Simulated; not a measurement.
Cell and atoms of rock-salt LiF, Li interstitial: The frame is taken from a snapshot of dynamics held at 100 K (mean kinetic temperature of the stretch 105 K), run with the CHGNet potential and a short-range wall. The name is that of the starting crystal, which the dynamics can distort; the cell is held at a set size, which can lie a per cent or two off the relaxed lattice, and any defect was built in by hand and is neutral. The stretch lasted under a few ps.

```yaml
crystal:
  lattice:
    - [8.07245, 0.00000, 0.00000]
    - [0.00000, 8.07245, 0.00000]
    - [0.00000, 0.00000, 8.07245]
  atoms:
    - { symbol: Li, position: [0.99967, 0.99754, 0.00021] }
    - { symbol: F, position: [0.24226, 0.00785, 0.99657] }
    - { symbol: Li, position: [0.03980, 0.27333, 0.21349] }
    - { symbol: F, position: [0.25310, 0.24884, 0.24547] }
    - { symbol: Li, position: [0.25528, 0.00582, 0.24278] }
    - { symbol: F, position: [0.99576, 0.00501, 0.24615] }
    - { symbol: Li, position: [0.25397, 0.25424, 0.99125] }
    - { symbol: F, position: [0.00702, 0.24647, 0.99780] }
    - { symbol: Li, position: [0.02713, 0.96829, 0.51823] }
    - { symbol: F, position: [0.25609, 0.99586, 0.49764] }
    - { symbol: Li, position: [0.99239, 0.26310, 0.74328] }
    - { symbol: F, position: [0.24844, 0.25992, 0.74374] }
    - { symbol: Li, position: [0.24792, 0.99846, 0.74964] }
    - { symbol: F, position: [0.00010, 0.01937, 0.73946] }
    - { symbol: Li, position: [0.24837, 0.25177, 0.49645] }
    - { symbol: F, position: [0.01480, 0.24854, 0.49269] }
    - { symbol: Li, position: [0.00633, 0.50153, 0.99970] }
    - { symbol: F, position: [0.25282, 0.49670, 0.00348] }
    - { symbol: Li, position: [0.01395, 0.75633, 0.23668] }
    - { symbol: F, position: [0.24651, 0.74717, 0.24946] }
    - { symbol: Li, position: [0.25907, 0.50880, 0.24592] }
    - { symbol: F, position: [0.00771, 0.50694, 0.24824] }
    - { symbol: Li, position: [0.24440, 0.75593, 0.00776] }
    - { symbol: F, position: [0.99754, 0.74454, 0.99105] }
    - { symbol: Li, position: [0.99454, 0.49605, 0.49805] }
    - { symbol: F, position: [0.25150, 0.50964, 0.49830] }
    - { symbol: Li, position: [0.01191, 0.75068, 0.73508] }
    - { symbol: F, position: [0.25302, 0.75034, 0.76017] }
    - { symbol: Li, position: [0.24592, 0.50533, 0.74647] }
    - { symbol: F, position: [0.99972, 0.49815, 0.75049] }
    - { symbol: Li, position: [0.25932, 0.74854, 0.49935] }
    - { symbol: F, position: [0.01111, 0.75185, 0.48760] }
    - { symbol: Li, position: [0.48607, 0.99013, 0.99573] }
    - { symbol: F, position: [0.74949, 0.99593, 0.00300] }
    - { symbol: Li, position: [0.49293, 0.23984, 0.25215] }
    - { symbol: F, position: [0.74475, 0.24316, 0.25070] }
    - { symbol: Li, position: [0.72823, 0.96710, 0.22816] }
    - { symbol: F, position: [0.48816, 0.98338, 0.25392] }
    - { symbol: Li, position: [0.74624, 0.23926, 0.99544] }
    - { symbol: F, position: [0.49882, 0.25645, 0.00670] }
    - { symbol: Li, position: [0.50184, 0.00553, 0.50708] }
    - { symbol: F, position: [0.75264, 0.00076, 0.50064] }
    - { symbol: Li, position: [0.48736, 0.25392, 0.75653] }
    - { symbol: F, position: [0.74291, 0.24407, 0.75204] }
    - { symbol: Li, position: [0.75137, 0.99930, 0.75828] }
    - { symbol: F, position: [0.49462, 0.00309, 0.74950] }
    - { symbol: Li, position: [0.70298, 0.26720, 0.53681] }
    - { symbol: F, position: [0.48861, 0.24276, 0.49272] }
    - { symbol: Li, position: [0.49476, 0.49829, 0.99538] }
    - { symbol: F, position: [0.76119, 0.49391, 0.99853] }
    - { symbol: Li, position: [0.49799, 0.74038, 0.25851] }
    - { symbol: F, position: [0.74775, 0.74813, 0.24869] }
    - { symbol: Li, position: [0.76046, 0.50731, 0.24893] }
    - { symbol: F, position: [0.50756, 0.49529, 0.26324] }
    - { symbol: Li, position: [0.75967, 0.73391, 0.99329] }
    - { symbol: F, position: [0.49834, 0.74339, 0.01641] }
    - { symbol: Li, position: [0.49236, 0.51021, 0.50488] }
    - { symbol: F, position: [0.74759, 0.50608, 0.51540] }
    - { symbol: Li, position: [0.49603, 0.75713, 0.75148] }
    - { symbol: F, position: [0.74546, 0.75073, 0.74996] }
    - { symbol: Li, position: [0.74480, 0.50911, 0.75192] }
    - { symbol: F, position: [0.49330, 0.49288, 0.74809] }
    - { symbol: Li, position: [0.74310, 0.75330, 0.50624] }
    - { symbol: F, position: [0.50130, 0.75470, 0.49886] }
    - { symbol: Li, position: [0.87616, 0.13505, 0.37429] }
```

Calculation: PBE, scalar-relativistic without spin-orbit coupling (plane waves to 420 eV, PAW). Sampling: a 2×2×2 Γ-centred mesh; Fermi-Dirac width 0.01 eV; collinear spin, started from moments on atoms next to the defect (it ended at a net 0.0 μB although the cell has an odd number of electrons: the extra one is shared evenly between both spins in partly filled bands, as in a metal; no other start was tried, so a spin-polarised state can lie lower).

Question: What static pressure (without the ions' kinetic part) does the frame have on this sampling and cutoff?

Answer: 6.56 GPa

Question: Give the DFT forces beside those of the CHGNet potential, and the mean absolute difference of the components.

Answer: 
```tsv
atom	Fx	Fy	Fz	Fx CHGNet	Fy CHGNet	Fz CHGNet
Li1	-0.10	0.22	-0.19	-0.09	0.09	-0.20
F2	0.27	-0.36	0.06	0.15	-0.24	0.02
Li3	-0.39	0.19	0.28	-0.37	0.20	0.20
F4	0.39	0.07	-0.03	0.31	0.05	0.07
Li5	-0.08	-0.15	0.27	-0.12	-0.20	0.16
F6	0.27	-0.24	-0.09	0.16	-0.14	0.04
Li7	0.02	-0.03	-0.12	0.05	-0.01	-0.09
F8	-0.12	0.23	-0.32	-0.25	0.09	-0.28
Li9	0.08	0.45	-0.06	0.08	0.38	-0.06
F10	-0.13	-0.07	0.18	-0.14	0.02	0.10
Li11	0.22	-0.30	0.08	0.19	-0.18	0.11
F12	0.11	-0.18	0.20	-0.02	-0.20	0.07
Li13	0.01	0.31	-0.02	0.03	0.23	0.00
F14	0.15	-0.77	0.42	-0.01	-0.51	0.28
Li15	0.09	0.00	0.11	0.15	0.05	0.08
F16	-0.06	0.31	0.06	-0.26	0.20	0.04
Li17	-0.14	-0.02	-0.21	-0.07	-0.04	-0.16
F18	-0.12	0.15	-0.05	-0.13	0.14	-0.07
Li19	-0.35	-0.21	0.37	-0.31	-0.15	0.19
F20	0.17	0.17	-0.25	0.16	0.23	-0.10
Li21	0.04	-0.10	0.20	0.08	-0.12	0.14
F22	-0.06	-0.19	-0.18	-0.15	-0.20	0.00
Li23	0.20	-0.23	-0.17	0.18	-0.18	-0.13
F24	0.29	0.31	0.17	0.18	0.30	0.03
Li25	0.15	0.12	-0.09	0.16	0.15	-0.03
F26	0.02	-0.16	0.07	-0.10	-0.19	0.03
Li27	-0.28	-0.26	0.38	-0.23	-0.16	0.29
F28	-0.09	0.10	-0.25	-0.06	0.12	-0.19
Li29	0.04	-0.18	0.04	0.05	-0.12	0.07
F30	0.09	0.27	-0.14	-0.04	0.23	-0.18
Li31	-0.05	0.01	-0.21	-0.01	0.01	-0.09
F32	-0.17	-0.36	0.54	-0.30	-0.36	0.31
Li33	0.25	0.08	0.15	0.19	0.06	0.13
F34	-0.10	-0.07	-0.36	-0.05	-0.06	-0.27
Li35	0.30	0.27	-0.10	0.22	0.21	-0.15
F36	-0.19	0.25	-0.30	-0.16	0.23	-0.14
Li37	-0.32	0.17	-0.07	-0.28	0.23	-0.05
F38	0.28	0.43	-0.34	0.34	0.40	-0.20
Li39	0.01	0.27	0.25	0.02	0.24	0.19
F40	-0.10	-0.32	-0.28	0.03	-0.31	-0.17
Li41	-0.18	-0.24	-0.23	-0.14	-0.27	-0.18
F42	-0.12	-0.03	-0.04	0.01	0.07	0.00
Li43	-0.06	-0.10	0.10	-0.03	-0.10	0.08
F44	-0.10	0.22	0.33	0.00	0.12	0.18
Li45	0.04	0.00	-0.11	-0.03	-0.06	-0.05
F46	0.00	-0.11	0.27	0.10	-0.02	0.16
Li47	0.21	0.31	-0.34	0.20	0.26	-0.32
F48	-0.08	0.22	0.38	-0.04	0.17	0.26
Li49	0.17	0.02	0.25	0.16	0.05	0.20
F50	-0.30	0.13	-0.02	-0.22	-0.03	0.01
Li51	0.04	0.02	-0.18	-0.02	-0.06	-0.14
F52	0.19	-0.39	0.00	0.27	-0.31	0.10
Li53	-0.28	-0.25	0.01	-0.24	-0.20	0.00
F54	-0.26	0.20	-0.26	-0.06	0.05	-0.17
Li55	-0.24	0.16	0.10	-0.26	0.11	0.10
F56	-0.08	0.07	-0.62	0.01	0.08	-0.48
Li57	0.07	-0.11	-0.18	0.06	-0.10	-0.11
F58	-0.04	-0.15	-0.25	0.05	-0.21	-0.32
Li59	0.08	-0.13	0.04	0.09	-0.16	0.07
F60	0.02	0.06	0.10	0.09	0.16	0.00
Li61	0.14	-0.09	0.16	0.07	-0.09	0.23
F62	0.18	0.33	0.12	0.20	0.28	0.04
Li63	0.11	-0.08	-0.17	0.13	-0.09	-0.14
F64	-0.10	-0.18	0.33	0.02	-0.05	0.30
Li65	-0.01	-0.06	0.22	0.01	-0.09	0.19
```
(forces in eV/Å)
Mean absolute difference 0.063 eV/Å against an r.m.s. DFT component of 0.21 eV/Å.
